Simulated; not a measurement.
**HfO2: response to strain**

Base system: HfO2 (space group Pca2_1, No. 29).

```yaml
crystal:
  lattice:
    - [5.24718, 0.00000, 0.00000]
    - [0.00000, 5.03060, 0.00000]
    - [0.00000, 0.00000, 5.05984]
  atoms:
    - { symbol: Hf, position: [0.03246, 0.26701, 0.24857] }
    - { symbol: Hf, position: [0.96754, 0.73299, 0.74857] }
    - { symbol: Hf, position: [0.53246, 0.73299, 0.24857] }
    - { symbol: Hf, position: [0.46754, 0.26701, 0.74857] }
    - { symbol: O, position: [0.36706, 0.06999, 0.10889] }
    - { symbol: O, position: [0.63294, 0.93001, 0.60889] }
    - { symbol: O, position: [0.86706, 0.93001, 0.10889] }
    - { symbol: O, position: [0.13294, 0.06999, 0.60889] }
    - { symbol: O, position: [0.23211, 0.53888, 0.99853] }
    - { symbol: O, position: [0.76789, 0.46112, 0.49853] }
    - { symbol: O, position: [0.73211, 0.46112, 0.99853] }
    - { symbol: O, position: [0.26789, 0.53888, 0.49853] }
```

Cartesian axes are those of the cell as printed.

Strains are applied to the cell and any free atomic positions relax; under stress the whole cell relaxes.

Computed with r2SCAN, no spin-orbit coupling, earlier PAW set.

Candidates:
(a) uniaxial strain ε_zz = −5.99 %
(b) uniaxial stress, 8 GPa tension along z
(c) uniaxial strain ε_zz = +4.83 %
(d) isotropic strain −3.29 %

For the base:

| Quantity | Value |
|---|---|
| Band gap | 4.97 eV |

Q: Order them by band gap, lowest first. Two of them are nearly tied, and either order of these two counts as right.

A: (c) uniaxial strain ε_zz = +4.83 % (4.80 eV), (a) uniaxial strain ε_zz = −5.99 % (4.82 eV), (b) uniaxial stress, 8 GPa tension along z (4.90 eV), (d) isotropic strain −3.29 % (5.25 eV). (c) and (a) are too close to separate with the 5×5×5 k-mesh used, which can miss the exact band edges.

Spin-orbit coupling, missing from the scalar runs, can matter with Hf. Stability under load was not tested beyond the relaxation. This is not the structure that HfO2 has at room temperature and ambient pressure.
